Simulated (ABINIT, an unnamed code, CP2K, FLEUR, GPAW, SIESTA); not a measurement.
# Code comparison for CsCl (Pm-3m, 2 atoms in the cell)

Self-consistent single point.

```yaml
crystal:
  lattice:
    - [4.11594, 0.00000, 0.00000]
    - [0.00000, 4.11594, 0.00000]
    - [0.00000, 0.00000, 4.11594]
  atoms:
    - { symbol: Cs, position: [0.00000, 0.00000, 0.00000] }
    - { symbol: Cl, position: [0.50000, 0.50000, 0.50000] }
```

Shared settings, as the unnamed code writes them: kpoints.mp_grid.grid = 4 4 4; scf.occupations.method = fermi_dirac; scf.occupations.width = 0.01 eV. Potentials and cutoffs stand in the table.

```tsv
code	model	pressure (GPa)	gap on the mesh (eV)	cutoff
CP2K	LDA (Pade form), GPW, DZVP-MOLOPT-SR-GTH basis, GTH-PADE potentials (GTH_POTENTIALS)	-1.96	4.842	grid 500 Ry
unnamed code	LDA (PW92), PAW files made with PBE	-2.03	4.868	420 eV
SIESTA	LDA PW92, numerical atomic orbitals DZP, PseudoDojo LDA standard norm-conserving potentials (rewritten from UPF to PSML)	-1.72	4.423	grid 400 Ry
FLEUR	LDA (Perdew-Zunger), all-electron FLAPW (FLEUR), scalar-relativistic valence	–	4.987	Kmax 3.8 1/bohr
ABINIT	LDA (PW92), PAW (JTH v2.0 LDA PAW)	-2.09	4.855	52 Ry
GPAW	LDA (Perdew-Wang 92), GPAW PAW datasets LDA (gpaw-data 1.0.1)	-2.03	4.868	550 eV
```

A dash marks a value that a program does not give, or that is left out as unsure.

Gaps are read on the mesh.

The spread over the programs that give each value: pressure within 0.37 GPa; gap on the mesh within 0.564 eV.

CP2K and SIESTA use small atom-centred bases, whose incompleteness enters pressures, forces and empty levels differently from a plane-wave cutoff. FLEUR treats all electrons, but the usual bases taken here (sphere radii, linearisation, local orbitals, empty states) were not tested for convergence, so the values are no reference for the others. The unnamed code's pressure is given at a fixed set of plane waves, as the other plane-wave codes print theirs. In the gap, SIESTA (by 0.445) lies more than 0.12 eV from the median of the plane-wave programs.

The starting cell comes from a database of computed structures (which also holds hypothetical and non-ambient phases and stackings), without a prior relaxation at this level. Its lattice was rescaled by a random factor within 2.5 % of one.

Left out of this page: Elk (failed or unconverged).

Keys are those of the unnamed code.
